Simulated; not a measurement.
Step 6 of the relaxation of H interstitial in rock-salt TaN, charge 0: positions (Å) and forces (eV/Å). Calculation: PBE, PAW (plane waves to 420 eV). 4×4×4 shifted k-points, no spin polarisation. The relaxation began from host sites. No random moves were made, so the site's symmetry is held. Other starts of this defect can end lower.

```
65
Lattice="8.8344 0.0000 0.0000 0.0000 8.8344 0.0000 0.0000 0.0000 8.8344" Properties=species:S:1:pos:R:3:forces:R:3 pbc="T T T"
Ta     0.0303     0.0303     0.0303   -0.1587   -0.1587   -0.1587
Ta    -0.0961     2.2731     2.2731   -0.0902    0.0366    0.0366
Ta     2.2731    -0.0961     2.2731    0.0366   -0.0902    0.0366
Ta     2.2731     2.2731    -0.0961    0.0366    0.0366   -0.0902
N      0.0685     0.0685     2.2460    0.1279    0.1279   -0.0312
N      0.0685     2.2460     0.0685    0.1279   -0.0312    0.1279
N      2.2460     0.0685     0.0685   -0.0312    0.1279    0.1279
N      2.0871     2.0871     2.0871   -0.0009   -0.0009   -0.0009
Ta    -0.0611    -0.0611     4.4476   -0.2314   -0.2314   -0.5007
Ta    -0.0611     2.1782     6.6869   -0.2314    0.5007    0.2314
Ta     2.1782    -0.0611     6.6869    0.5007   -0.2314    0.2314
Ta     2.2646     2.2646     4.3611    0.1334    0.1334   -0.1334
N     -0.0385    -0.0385     6.6643    0.1575    0.1575   -0.1575
N      0.1103     2.1520     4.4737   -0.1402   -0.1434    0.1434
N      2.1520     0.1103     4.4737   -0.1434   -0.1402    0.1434
N      2.1520     2.1520     6.5154   -0.1434   -0.1434    0.1402
Ta    -0.0611     4.4476    -0.0611   -0.2314   -0.5007   -0.2314
Ta    -0.0611     6.6869     2.1782   -0.2314    0.2314    0.5007
Ta     2.2646     4.3611     2.2646    0.1334   -0.1334    0.1334
Ta     2.1782     6.6869    -0.0611    0.5007    0.2314   -0.2314
N      0.1103     4.4737     2.1520   -0.1402    0.1434   -0.1434
N     -0.0385     6.6643    -0.0385    0.1575   -0.1575    0.1575
N      2.1520     4.4737     0.1103   -0.1434    0.1434   -0.1402
N      2.1520     6.5154     2.1520   -0.1434    0.1402   -0.1434
Ta    -0.0961     4.3527     4.3527   -0.0902   -0.0366   -0.0366
Ta     0.0303     6.5954     6.5954   -0.1587    0.1587    0.1587
Ta     2.2731     4.3527     6.7218    0.0366   -0.0366    0.0902
Ta     2.2731     6.7218     4.3527    0.0366    0.0902   -0.0366
N      0.0685     4.3798     6.5572    0.1279    0.0312   -0.1279
N      0.0685     6.5572     4.3798    0.1279   -0.1279    0.0312
N      2.0871     4.5386     4.5386   -0.0009    0.0009    0.0009
N      2.2460     6.5572     6.5572   -0.0312   -0.1279   -0.1279
Ta     4.4476    -0.0611    -0.0611   -0.5007   -0.2314   -0.2314
Ta     4.3611     2.2646     2.2646   -0.1334    0.1334    0.1334
Ta     6.6869    -0.0611     2.1782    0.2314   -0.2314    0.5007
Ta     6.6869     2.1782    -0.0611    0.2314    0.5007   -0.2314
N      4.4737     0.1103     2.1520    0.1434   -0.1402   -0.1434
N      4.4737     2.1520     0.1103    0.1434   -0.1434   -0.1402
N      6.6643    -0.0385    -0.0385   -0.1575    0.1575    0.1575
N      6.5154     2.1520     2.1520    0.1402   -0.1434   -0.1434
Ta     4.3527    -0.0961     4.3527   -0.0366   -0.0902   -0.0366
Ta     4.3527     2.2731     6.7218   -0.0366    0.0366    0.0902
Ta     6.5954     0.0303     6.5954    0.1587   -0.1587    0.1587
Ta     6.7218     2.2731     4.3527    0.0902    0.0366   -0.0366
N      4.3798     0.0685     6.5572    0.0312    0.1279   -0.1279
N      4.5386     2.0871     4.5386    0.0009   -0.0009    0.0009
N      6.5572     0.0685     4.3798   -0.1279    0.1279    0.0312
N      6.5572     2.2460     6.5572   -0.1279   -0.0312   -0.1279
Ta     4.3527     4.3527    -0.0961   -0.0366   -0.0366   -0.0902
Ta     4.3527     6.7218     2.2731   -0.0366    0.0902    0.0366
Ta     6.7218     4.3527     2.2731    0.0902   -0.0366    0.0366
Ta     6.5954     6.5954     0.0303    0.1587    0.1587   -0.1587
N      4.5386     4.5386     2.0871    0.0009    0.0009   -0.0009
N      4.3798     6.5572     0.0685    0.0312   -0.1279    0.1279
N      6.5572     4.3798     0.0685   -0.1279    0.0312    0.1279
N      6.5572     6.5572     2.2460   -0.1279   -0.1279   -0.0312
Ta     4.3611     4.3611     4.3611   -0.1334   -0.1334   -0.1334
Ta     4.4476     6.6869     6.6869   -0.5007    0.2314    0.2314
Ta     6.6869     4.4476     6.6869    0.2314   -0.5007    0.2314
Ta     6.6869     6.6869     4.4476    0.2314    0.2314   -0.5007
N      4.4737     4.4737     6.5154    0.1434    0.1434    0.1402
N      4.4737     6.5154     4.4737    0.1434    0.1402    0.1434
N      6.5154     4.4737     4.4737    0.1402    0.1434    0.1434
N      6.6643     6.6643     6.6643   -0.1575   -0.1575   -0.1575
H      3.3129     3.3129     3.3129    0.0000    0.0000    0.0000
```

The cell's energy here lies 1.46 eV above the relaxed end, reached after 11 steps. Stoichiometric rock-salt TaN is itself unstable against distortion in static PBE calculations, and the largest forces here act on Ta atoms far from H. The drop thus includes distortion of the host and isn't the relaxation energy of H alone.
